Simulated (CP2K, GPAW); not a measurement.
A CP2K input for a self-consistent single point of Be (P-1, 2 atoms in the cell) (DFT PBE, GPW, DZVP-MOLOPT-SR-GTH basis, GTH-PBE potentials (GTH_POTENTIALS)):

```
&GLOBAL
  PROJECT scf
  RUN_TYPE ENERGY_FORCE
  PRINT_LEVEL MEDIUM
&END GLOBAL
&FORCE_EVAL
  METHOD Quickstep
  STRESS_TENSOR ANALYTICAL
  &DFT
    BASIS_SET_FILE_NAME BASIS_MOLOPT
    POTENTIAL_FILE_NAME GTH_POTENTIALS
    &QS
      METHOD GPW
      EPS_DEFAULT 1E-10
    &END QS
    &MGRID
      CUTOFF 600
      REL_CUTOFF 50
      NGRIDS 5
    &END MGRID
    &SCF
      SCF_GUESS ATOMIC
      EPS_SCF 1E-7
      MAX_SCF 100
      ADDED_MOS 4
      &DIAGONALIZATION
        ALGORITHM STANDARD
      &END DIAGONALIZATION
      &MIXING
        METHOD BROYDEN_MIXING
        ALPHA 0.3
        NBUFFER 12
      &END MIXING
      &SMEAR ON
        METHOD GAUSSIAN
        SIGMA [eV] 0.272
      &END SMEAR
    &END SCF
    &KPOINTS
      SCHEME MONKHORST-PACK 13 13 8
      GAMMA_CENTERED T
    &END KPOINTS
    &XC
      &XC_FUNCTIONAL PBE
      &END XC_FUNCTIONAL
    &END XC
    &PRINT
      &MO
        EIGENVALUES T
        OCCUPATION_NUMBERS T
        NDIGITS 8
        FILENAME mo
        &EACH
          QS_SCF 0
        &END EACH
        ADD_LAST NUMERIC
      &END MO
      &MULLIKEN ON
      &END MULLIKEN
    &END PRINT
  &END DFT
  &SUBSYS
    &CELL
      A 2.21948400 0.00000000 0.00000000
      B -1.10974200 1.92213000 0.00000000
      C 0.00000000 0.00000000 3.50261800
      PERIODIC XYZ
    &END CELL
    &COORD
      Be      -0.00469088     1.28745613     2.62815089
      Be       1.11443288     0.63467387     0.87446711
    &END COORD
    &KIND Be
      BASIS_SET DZVP-MOLOPT-SR-GTH
      POTENTIAL GTH-PBE-q4
    &END KIND
  &END SUBSYS
  &PRINT
    &FORCES ON
    &END FORCES
    &STRESS_TENSOR ON
    &END STRESS_TENSOR
  &END PRINT
&END FORCE_EVAL
```

Q: Translate this input to GPAW.

A: One input that does it (others would too):

```python
from ase import Atoms
from ase.units import GPa
from gpaw import GPAW, PW

atoms = Atoms(['Be', 'Be'],
              cell=[[2.219484, 0.000000, 0.000000],
                    [-1.109742, 1.922130, 0.000000],
                    [0.000000, 0.000000, 3.502618]],
              scaled_positions=[[0.332790, 0.669807, 0.750339],
                                [0.667210, 0.330193, 0.249661]],
              pbc=True)

calc = GPAW(mode=PW(800),
            xc='PBE',
            kpts={'size': (13, 13, 8), 'gamma': True},
            occupations={'name': 'methfessel-paxton', 'width': 0.272, 'order': 0},
            nbands=-6,
            convergence={'forces': 0.001},
            symmetry={'symmorphic': False, 'tolerance': 0.0005},
            maxiter=100)

atoms.calc = calc

energy = atoms.get_potential_energy()
print('Energy (eV):', round(energy, 6))
forces = atoms.get_forces()
print('Forces (eV/Ang):')
print(forces.round(5))
stress = atoms.get_stress()
print('Stress (GPa, Voigt):', (stress / GPa).round(4))
```

Basis settings and potentials, where a program has them, do not carry over. This input uses DFT PBE, plane waves, GPAW PAW datasets PBE (gpaw-data 1.0.1).

The starting cell comes from a database of computed structures (which also holds hypothetical and non-ambient phases and stackings), without a prior relaxation at this level. Its atoms were displaced at random from the sites of space group no. 194. For this run, on top of that: lattice scaled by 0.98.
